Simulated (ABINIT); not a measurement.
σyy against uniaxial strain in zinc-blende SiC (space group 216): C12 (ABINIT, LDA)

```
CELL_PARAMETERS angstrom
      0.00000     2.16286     2.16286
      2.13042     0.00000     2.16286
      2.13042     2.16286     0.00000
ATOMIC_POSITIONS crystal
  Si 0.00000 0.00000 0.00000
  C  0.75000 0.75000 0.75000
```

Method: LDA (PW92), norm-conserving pseudopotentials (PseudoDojo nc-sr-04 LDA standard) (plane waves; ABINIT). Settings: pseudos = [Si.upf, C.upf]; ecut = 106 Ry; ixc = 7; occopt = 3; tsmear = 0.00036749 Ha; ngkpt = 14 14 14; nshiftk = 1; shiftk = 0 0 0; potentials = PseudoDojo nc-sr-04 LDA standard; nband = 9; kptopt = 1; nstep = 100; tolvrs = 1e-12. The cell above is the first row's. The rows stretch one cube axis (x) by the strain ε and hold the other two. Stress is positive in tension. In all rows fractional positions and the k mesh are held.

| ε (%) | σyy (GPa) |
|---|---|
| -1.5 | ? |
| -1.0 | -1.46 |
| -0.5 | -0.71 |
| 0.0 | 0.01 |
| 0.5 | 0.70 |
| 1.0 | 1.36 |
| 1.5 | 1.99 |
| 2.0 | 2.59 |

Taking a parabola for σyy over the 7 complete rows: Least squares gives σyy = 0.010 + 1.4100·ε - 0.0600·ε². Residuals (row less fit): 0.000, 0.000, 0.000, 0.000, 0.000, 0.000, 0.000; standard error 0.000 (degrees of freedom: 4). The slope at ε = 0, 1.4100 GPa per cent, gives C12 ≈ 100 × 1.4100 = 141 GPa, for the static lattice.

Question: Predict the withheld σyy at ε = -1.5 from the fit, and compare with the calculation.

Answer: σyy = 0.010 + 1.4100 × (-1.5) - 0.0600 × (-1.5)² = -2.240 GPa. The calculation gives -2.24 GPa, which the fit meets to the printed digits. The row lies outside the fitted rows, so this is an extrapolation.

Carrying the step between the two nearest rows on in a straight line would have given -2.21, off by 0.03; series whose last step already gives the withheld value aren't shown. The reference cell has the volume at which an earlier scan in this program and functional put its minimum by a fit. This is the 3C polytype. The runs keep the symmetry of the cell, so they don't test it for distortions. The unstrained cell stands at a pressure of -0.01 GPa, and the constants belong to that pressure. By symmetry this strain leaves no force on the atoms; the largest in the rows is 0.000 eV/Å. Cutoffs and mesh are single choices, not tested for convergence of this quantity. Series with a scatter that would blur these digits, or in which a gap closes, are not shown. Strain series were run only where this level's volume lies within 10 % of a first guess from the measured size.
